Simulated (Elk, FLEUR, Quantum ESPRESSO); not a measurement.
## Code comparison for TmAl₃ (Pm-3m, 4 atoms in the cell)

Self-consistent single point.

```
CELL_PARAMETERS angstrom
      4.19202     0.00000     0.00000
      0.00000     4.19202     0.00000
      0.00000     0.00000     4.19202
ATOMIC_POSITIONS crystal
  Tm 0.00000 0.00000 0.00000
  Al 0.00000 0.50000 0.50000
  Al 0.50000 0.00000 0.50000
  Al 0.50000 0.50000 0.00000
```
Moments meant for the start (each program seeds them in its own way; μB, in the order of the atoms Tm Al Al Al): 2.0 0.0 0.0 0.0.

All programs got the same cell, k-point mesh and kind of occupations, but not the same magnetic start: FLEUR began from 1.0 μB on Tm, Quantum ESPRESSO from a starting magnetization and Elk from a local field there (in FLEUR's words: jspins = 2; fermiSmearingEnergy = 0.00367493 Htr; mesh (inpgen div1-3) = 8 8 8); potentials, basis and cutoffs are each program's usual ones.

| code | model | size of the net moment (μB/atom) | cutoff |
|---|---|---|---|
| FLEUR | PBEsol, all-electron FLAPW (FLEUR), scalar-relativistic valence | 0.32 | Kmax 3.9 1/bohr |
| Elk | PBEsol, all-electron FP-LAPW, Elk's shipped species files, default APW+lo basis | 0.31 | rgkmax 7 |
| Quantum ESPRESSO | PBEsol, SSSP 1.1.2 efficiency (PBE) pseudopotentials | 0.33 | 50 Ry |

The spread over the programs that give each value: size of the net moment within 0.02 μB/atom.

The starting cell comes from a database of computed structures (which also holds hypothetical and non-ambient phases and stackings), without a prior relaxation at this level. On FLEUR's run: Spin-orbit coupling is off. With one magnetic atom in the cell only a parallel order is possible. With U or open f shells several self-consistent states can exist. The f electrons are in the valence without U or exact exchange, which can misplace them near the Fermi level. Spin-orbit terms, which matter for f shells, are left out. Values depend on the basis (sphere radii, cutoffs, local orbitals), which need not be converged.

**Question.** Why do the programs differ, and what cannot be compared?

**Answer.** Differences of this kind can come from the potentials, where these differ, and from what each basis and cutoff leave unconverged. The zero of total energies and Fermi levels follows the potentials and each program's conventions, so they are not compared here. FLEUR and Elk treat all electrons, but the usual bases taken here (sphere radii, linearisation, local orbitals, empty states) were not tested for convergence, so the values are no reference for the others. Site moments depend on each program's spheres or projections; the total moment of the cell does not.

Left out of this page: unnamed code (with a known weakness of the program).
